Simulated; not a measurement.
**Predicting one run from its neighbours: the energy of slabs against their depth, a (110) slab of BAs (cut from a parent of space group no. 216; 16 atoms in the cell)**

```
AsB
1.0
    4.76566     0.00000     0.00000
    0.00000     3.36983     0.00000
    0.00000     0.00000    25.79439
As B
8 8
Cartesian
  1.19141   2.52737   7.00000
  3.57424   0.84246   8.68489
  1.19141   2.52737  10.36988
  3.57424   0.84246  12.05480
  1.19141   2.52737  13.73969
  3.57424   0.84246  15.42460
  1.19141   2.52737  17.10949
  3.57424   0.84246  18.79438
  0.00000   2.52737   8.68489
  2.38283   0.84246   7.00000
  0.00000   2.52737  12.05480
  2.38283   0.84246  10.36988
  0.00000   2.52737  15.42460
  2.38283   0.84246  13.73969
  0.00000   2.52737  18.79438
  2.38283   0.84246  17.10949
```
(The smallest cell of the table.)

Method of the run: PBE (plane waves, PAW).

Base settings: basis.ecutwfc = 420 eV; kpoints.mp_grid.grid = 3 5 1; hamiltonian.xc = pbe; hamiltonian.pseudopotentials = {kind: paw} (the program's default PAW files); scf.occupations.method = fermi_dirac; scf.occupations.width = 0.02 eV.

The starting cell has typed, rounded lattice constants, without a prior relaxation at this level. The slab is cut from that crystal, and its faces are unrelaxed. Its lattice was rescaled by up to half a per cent. Spin polarisation is off, though cut faces can carry moments; the slab shows no gap. Forces in the cell shown exceed 1 eV/Å. Without a gap this mesh is coarse (it stands for a supercell whose shortest in-plane vector is 14 Å).

Deep slabs follow E = 2Aγ + N·e, so a straight line through E against N gives the surface energy without a separate bulk run; a round N·e is taken off to keep the numbers short. The area A is 16.059 Å².

| atoms N | E − N·(-2505.915 eV) (eV) |
|---|---|
| 16 | 2.5555 |
| 20 | 2.0459 |
| 24 | 1.5347 |
| 28 | ? |
| 36 | 0.0041 |

**Question.** Fit the line to the 4 rows given and predict the withheld one.

**Answer.** Means: x̄ = 24.000, ȳ = 1.5351. Σ(x − x̄)(y − ȳ) = -28.58 and Σ(x − x̄)² = 224.0, so b = -0.1276 and a = ȳ − b·x̄ = 4.5975; γ = a/2A = 2.293 J/m² (unrelaxed) and e = -2506.0426 eV per atom. The largest residual of the fitted rows is 0.00040. At x = 28 the line gives 1.0247 eV. The run gave 1.0240 eV, a miss of 0.0007 eV. The table is a window of a longer ladder. The rows were chosen because the form fits them, the withheld one included, so this shows the method and is no test of the form.

Left out of this page: 2 runs of the series outside the window shown, repeating another row's setting, or not comparable.

Keys are those of the program.
